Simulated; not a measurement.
Surface energy of the (20-21) surface of hexagonal (lonsdaleite) Si in its 1x1 cell, outermost plane spacing 0.27 Å in the ideal cut, worked from total energies, which count from the potentials' own zero.

Method: PBE (plane waves to 420 eV, PAW).

Set-up: 32 atoms, 12.2 Å thick at the start; mesh 7x2x1; 0.025 eV smearing; dipole correction on; all atoms relaxed; held to the part of the start's symmetry that mesh and held atoms allow; no spin (no spin-polarised run to compare, though such a face may carry moments), no spin-orbit, no U. The slab shows no gap over 0.04 eV on its mesh.

```tsv
quantity	value
slab, Si32	-20336.2498 eV
bulk cell, Si4, on the slab's in-plane mesh	-2543.1939 eV
area of one face	50.684 Å²
```

Q: What surface energy follows, as the mean over the slab's two faces?

A: the slab holds N = 8 bulk cells, so E(slab) − N·E(bulk) = 9.301 eV. Divided by 2A = 101.37 Å² this is 91.8 meV/Å², and with 1 eV/Å² = 16.02 J/m², γ = 1.47 J/m².
